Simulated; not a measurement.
Take GaS in the beta-GaS type structure (space group P6_3/mmc, No. 194; layered, stacked along the Cartesian z axis) as the base.

```
CELL_PARAMETERS angstrom
      3.59064     0.00000     0.00000
     -1.79532     3.10958     0.00000
      0.00000     0.00000    15.44873
ATOMIC_POSITIONS crystal
  Ga 0.33333 0.66667 0.17077
  Ga 0.66667 0.33333 0.67077
  Ga 0.66667 0.33333 0.82923
  Ga 0.33333 0.66667 0.32923
  S  0.33333 0.66667 0.60035
  S  0.66667 0.33333 0.10035
  S  0.66667 0.33333 0.39965
  S  0.33333 0.66667 0.89965
```

Method: PBE-D3(BJ) (PAW, scalar-relativistic without spin-orbit coupling).

Base values:

| Quantity | Result |
|---|---|
| Band gap | 1.56 eV |
| Density | 3.92 g/cm³ |
| Gap character | indirect, Γ → M |

Now apply this change: the layers are restacked (two layers a cell, second turned by 180° and shifted by a/√3 the other way, start P6_3/mmc; a/√3 is a third of the long diagonal of a hexagonal layer's cell, and shifts in brackets are in units of the in-plane vectors) and relaxed.

Starting cell:

```
CELL_PARAMETERS angstrom
     -1.79532    -3.10958     0.00000
     -1.79532     3.10958     0.00000
      0.00000     0.00000   -15.44873
ATOMIC_POSITIONS crystal
  S  0.66667 0.33333 0.00000
  Ga 0.33333 0.66667 0.92959
  Ga 0.33333 0.66667 0.77112
  S  0.66667 0.33333 0.70070
  S  0.00000 0.00000 0.50000
  Ga 0.33333 0.66667 0.42959
  Ga 0.33333 0.66667 0.27112
  S  0.00000 0.00000 0.20070
```

Problem. What does the calculation give for the band gap after the change?

Solution. The band gap decreases by 0.03 eV (1.56 eV → 1.53 eV).

Problem. Estimate the effect on the density.

Solution. The density grows by 0.02 g/cm³, from 3.92 g/cm³ to 3.94 g/cm³.

Problem. Predict the new gap character.

Solution. The gap character changes from indirect, Γ → M to indirect, Γ → L.

Stability against distortions was not tested.
